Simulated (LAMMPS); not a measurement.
Symmetric tilt boundaries about [001] in Cu (fcc) at 0 K, each the lowest of many starting structures.

Model: classical force field (static), pair style eam, the elements' _u3.eam files (universal-3 set of Foiles, Baskes and Daw) (LAMMPS).

| rotation (°) | energy | Σ | excess volume | plane |
|---|---|---|---|---|
| 61.9 | 0.836 J/m² | 17 | 0.24 Å | (530) |
| 64 | 0.822 J/m² | 89 | 0.24 Å | (850) |
| 67.4 | 0.768 J/m² | 13 | 0.23 Å | (320) |
| 70 | 0.732 J/m² | 149 | 0.20 Å | (10 7 0) |
| 71.1 | 0.709 J/m² | 37 | 0.20 Å | (750) |
| 73.7 | 0.648 J/m² | 25 | 0.22 Å | (430) |
| 75.8 | 0.599 J/m² | 65 | 0.19 Å | (970) |
| 77.3 | 0.550 J/m² | 41 | 0.18 Å | (540) |
| 79.6 | 0.482 J/m² | 61 | 0.15 Å | (650) |
| 81.2 | 0.432 J/m² | 85 | 0.13 Å | (760) |
| 83.3 | 0.358 J/m² | 145 | 0.11 Å | (980) |
| 84 | 0.329 J/m² | 181 | 0.09 Å | (10 9 0) |
